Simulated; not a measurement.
The reference is Sc in the hcp (Mg type) structure (space group P6_3/mmc, No. 194; a = 3.3179 Å, c = 5.1860 Å; relaxed with 0.1 eV smearing). Axes: x lies along a and z along c of the hexagonal cell.

Method: PBE/PAW, no SOC.

For the base:

| Quantity | Result |
|---|---|
| Shortest interatomic distance | 322.4 pm |

One thing is altered: tensor shear ε_xz = +1.14 % (engineering shear γ = 0.0228); the atoms relax in the strained cell.

Problem. How does this affect the energy relative to the base and shortest interatomic distance?

Solution. The energy rises by 1.2 meV/atom; the shortest interatomic distance shrinks by 3.04 pm, from 322.4 pm to 319.3 pm.

Whether these cells are dynamically stable was not tested. The final runs are not spin-polarised.
